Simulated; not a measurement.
System: L1₀ (CuAu-type) FePd. Method: RPBE (plane waves, PAW).

Run with plane-wave cutoff 520 eV, 20×20×16 k mesh (along the axes of the cell as run), Fermi–Dirac smearing 0.05 eV, spin-polarised with parallel moments, scalar-relativistic PAW data made under PBE.

Cell (relaxed at this level):

```cif
data_FePd
_chemical_formula_sum 'Fe1 Pd1'
_space_group_name_H-M_alt 'P 1'
_space_group_IT_number 1
_cell_length_a 2.74104
_cell_length_b 2.74104
_cell_length_c 3.80395
_cell_angle_alpha 90.000
_cell_angle_beta 90.000
_cell_angle_gamma 90.000
loop_
_space_group_symop_operation_xyz
  'x, y, z'
loop_
_atom_site_label
_atom_site_type_symbol
_atom_site_fract_x
_atom_site_fract_y
_atom_site_fract_z
_atom_site_occupancy
Fe1 Fe 0.00000 0.00000 0.00000 1
Pd1 Pd 0.50000 0.50000 0.50000 1
```
Starting moments (μB, in the order of the record's atoms Fe Pd): 3.0 0.0.

Task: Predict the bulk modulus, magnetic moment (largest site, within a sphere) and pressure derivative B′ of the bulk modulus.

Result: 
- bulk modulus: 148 GPa
- magnetic moment (largest site, within a sphere): 3.08 μB
- pressure derivative B′ of the bulk modulus: 4.8

The run finds no gap.

Note: the bulk modulus comes from volumes at which shape and atoms were relaxed.

Moments are spin moments.

Static lattice: no zero-point or thermal effects.

Cost on a shared machine: about 50 core-minutes (a rough figure).
